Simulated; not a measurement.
A 119-atom cell of O vacancy (broken-bond start) in beta Ga2O3, charge +1, off equilibrium (a step of a relaxation). Method: PBE, PAW (plane waves to 420 eV). 2×2×2 shifted k-points, spin-polarised from a moment of 1 μB. The relaxation began from host sites, with small random moves. Other starts of this defect can end lower.

```
119
Lattice="12.455 0.000 0.002 0.000 9.250 0.000 -2.785 0.000 11.420" Properties=species:S:1:pos:R:3 pbc="T T T"
Ga     0.525    -0.728     4.677
Ga     1.540     1.548     1.826
Ga     3.329     0.023     3.889
Ga     4.825     1.548     1.155
Ga     6.210     1.557     4.553
Ga     7.762     0.007     1.784
Ga     9.463     1.599     3.849
Ga    11.067     0.025     1.195
O      1.899     0.019     0.622
O      1.432    -0.009     3.181
O      3.462     1.562     2.481
O      2.945     1.537     5.080
O      5.813     0.007     1.462
O      5.252    -0.002     4.245
O      8.113     1.544     0.619
O      7.581     1.543     3.207
O      9.724     0.013     2.502
O      9.219     0.022     5.070
O     12.046     1.551     1.526
Ga    -1.388     0.006    10.259
Ga     0.129     1.553     7.556
Ga     1.916    -0.004     9.624
Ga     3.433     1.545     6.883
Ga     4.851     1.544    10.241
Ga     6.373     0.007     7.503
Ga     8.136     1.532     9.619
Ga     9.684    -0.025     6.870
O     -2.372     1.543     9.941
O      0.492    -0.029     6.387
O     -0.010     0.004     8.950
O      2.071     1.546     8.200
O      1.560     1.551    10.788
O      4.435     0.000     7.153
O      3.860     0.003     9.951
O      6.716     1.546     6.339
O      6.220     1.545     8.932
O      8.301     0.002     8.187
O      7.804     0.002    10.813
O     10.713     1.547     7.133
Ga    -0.049     2.958     4.520
Ga     1.531     4.610     1.791
Ga     3.280     3.093     3.913
Ga     4.817     4.630     1.178
Ga     6.226     4.637     4.531
Ga     7.747     3.088     1.786
Ga     9.490     4.666     3.926
Ga    11.049     3.114     1.156
O     -1.011     4.570     4.262
O      1.893     3.090     0.611
O      1.370     3.068     3.218
O      3.454     4.636     2.497
O      2.936     4.637     5.080
O      5.815     3.094     1.470
O      5.223     3.095     4.244
O      8.130     4.625     0.626
O      7.594     4.637     3.221
O      9.679     3.070     2.500
O      9.161     3.102     5.104
O     12.047     4.633     1.490
Ga    -1.381     3.083    10.241
Ga     0.154     4.619     7.493
Ga     1.914     3.086     9.625
Ga     3.436     4.625     6.877
Ga     4.861     4.625    10.255
Ga     6.379     3.092     7.500
Ga     8.140     4.619     9.624
Ga     9.676     3.112     6.888
O     -2.373     4.618     9.947
O      0.492     3.091     6.324
O     -0.011     3.074     8.928
O      2.069     4.629     8.191
O      1.550     4.623    10.797
O      4.435     3.088     7.161
O      3.858     3.087     9.953
O      6.718     4.630     6.333
O      6.212     4.633     8.930
O      8.299     3.081     8.206
O      7.796     3.080    10.802
O     10.663     4.625     7.184
Ga    -0.012     6.079     4.532
Ga     1.566     7.707     1.765
Ga     3.297     6.178     3.921
Ga     4.832     7.714     1.165
Ga     6.259     7.717     4.543
Ga     7.760     6.176     1.785
Ga     9.515     7.729     3.920
Ga    11.053     6.177     1.172
O     -0.958     7.636     4.259
O      1.887     6.147     0.627
O      1.370     6.186     3.236
O      3.467     7.705     2.489
O      2.848     7.741     5.074
O      5.824     6.165     1.471
O      5.237     6.186     4.260
O      8.120     7.713     0.631
O      7.614     7.724     3.215
O      9.690     6.160     2.486
O      9.184     6.166     5.094
O     12.064     7.704     1.501
Ga    -1.375     6.159    10.255
Ga     0.136     7.700     7.559
Ga     1.916     6.165     9.634
Ga     3.421     7.713     6.876
Ga     4.857     7.713    10.244
Ga     6.377     6.167     7.506
Ga     8.134     7.714     9.638
Ga     9.657     6.162     6.899
O     -2.370     7.707     9.954
O      0.485     6.191     6.332
O     -0.006     6.145     8.934
O      2.075     7.705     8.209
O      1.559     7.701    10.795
O      4.424     6.181     7.141
O      3.853     6.169     9.961
O      6.733     7.710     6.332
O      6.223     7.711     8.934
O      8.287     6.170     8.202
O      7.797     6.171    10.799
O     10.658     7.703     7.184
```

Task: Which atoms (counted from 1) feel the largest forces, and how much energy is released by the end of this relaxation?

Result: 
```tsv
atom	Fx	Fy	Fz	size (eV/Å)
Ga1	1.37	3.10	0.49	3.43
Ga80	-0.19	-2.08	0.04	2.08
O10	-0.52	-0.52	0.88	1.15
O29	0.14	-0.44	-0.79	0.91
O39	-0.81	-0.09	-0.25	0.85
```
Relaxation lowers the energy by 1.14 eV.
